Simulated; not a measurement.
Input for Rh-slab alone, frozen as in the stack:

Input:
```yaml
crystal:
  lattice:
    - [2.667518936, 0.0, 0.0]
    - [-1.333759468, 2.310139164, 0.0]
    - [0.0, 0.0, 33.219]
  atoms:
    - { symbol: Rh, position: [0.333333333, 0.666666667, 0.529795284] }
    - { symbol: Rh, position: [0.0, 0.0, 0.596989729] }
    - { symbol: Rh, position: [0.666666667, 0.333333333, 0.662632845] }
    - { symbol: Rh, position: [0.333333333, 0.666666667, 0.728064691] }
  symmetry: { detect: true }
basis:
  ecutwfc: 420
  ecutrho_ratio: 4
  xc_grid: 2
kpoints:
  mp_grid: { grid: [18, 18, 1] }
hamiltonian:
  xc: pbe
  dispersion: d3bj
  pseudopotentials: { kind: paw }
scf:
  n_extra_bands: 17
  occupations: { method: fermi_dirac, width: 0.05 }
output:
  forces: true
  eigenvalues: true
efield:
  axis: 3
  dipole_correction: true
```

All values below come from PBE+D3(BJ) (plane waves to 420 eV, PAW). No spin–orbit coupling. Its k-point mesh 18×18×1, Fermi–Dirac width 0.05 eV. A dipole correction is on.

Question: What does the end of the output print (band table and long remarks left out, numbers rounded to eight decimals)?

Answer: 
```
SCF converged after 8 iterations
Free energy (F): -25611.905862 eV
Harris-Foulkes:  -25611.905862 eV  (|F-HF|=4.01e-9)
Internal energy: -25611.853523 eV  (E = F + TS)
E sigma→0 (E₀):  -25611.879692 eV
Entropy (-TS):   -0.052339 eV (-13.085 meV/atom)
Fermi energy:    2.239873 eV
Dipole field:    D = 0.000831 V/Å  (p = 0.000940 e·Å, saw-weighted, corrected)
Work function:   Φ+ = 5.1733 eV   Φ− = 5.2009 eV
Levels:          The Fermi level and band energies are counted from a zero that moves with the ramp; work functions are not
--- Per-component energies (eV) ---
  E_band       = -1698.848160
  E_kinetic    = 2291.737554
  E_local      = -212880.795735  (includes V_loc(G=0)·N_el)
  E_nonlocal   = 1421.164821
  E_hartree    = 104833.246830
  E_xc         = -885.620740
  E_vxc        = -1111.488886  (∫ρ·V_xc dr)
  E_paw        = -14348.627706  (= ΣΔE_a)
  E_vpaw       = -1085.922599  (= ΣTr[D̂ρ^β])
  E_aug_tail   = 0.003376  (compensation charges beyond the density's cutoff)
  E_efield     = 0.000000  (sawtooth field / dipole correction)
  E_vefield    = -0.000826  (∫n·V_field dr)
  E_ewald      = 93958.984650
  E_disp       = -1.946574  (pairwise vdW)
  E_smearing   = -0.052339  (= −TS)
  E_closure    = 0.000000  (closes the sum)
  Σ components = -25611.905862   (vs F -25611.905862, Δ=0.00e0)
--- Forces (eV/Å), atoms counted from 1 ---
  atom   1  Rh    0.00000000     0.00000000     0.36853177
  atom   2  Rh     0.00000000     0.00000000    -0.19042573
  atom   3  Rh     0.00000000    0.00000000    -0.25280252
  atom   4  Rh    0.00000000     0.00000000     0.07469513
  max |Σ_I F_I| component: 1.35e-6 eV/Å
```

Cost: around 15 core-seconds (rough).
